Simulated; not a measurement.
Take Ir in the fcc (Cu type) structure (space group Fm-3m, No. 225; a = 3.872 Å; relaxed with 0.1 eV smearing) as the base. Axes: x, y, z lie along the cube axes.

Calculations: Kohn–Sham DFT with the PBE functional, run with PAW and 420 eV plane waves, no SOC.

It is then changed as follows: a pure shear with ε_xy = ε_yx = 0.0114, atoms relaxed at fixed cell.

Problem. Predict the stress tensor and what it implies for the stiffness.

Solution. Stress of the strained cell less that of the base (GPa, compression positive):
```
    0.4    -5.8     0.0
   -5.8     0.4     0.0
    0.0     0.0     0.0
```

Then −Δσ/γ with γ = 2ε = 0.0228 gives relaxed-ion elastic constants: C66 ≈ 256 GPa.

As a check, the harmonic strain energy −½ V₀ Δσ:ε is 6.0 meV/atom; the computed energy rise is 6.0 meV/atom.

No phonon test of stability was made. The final runs are not spin-polarised.
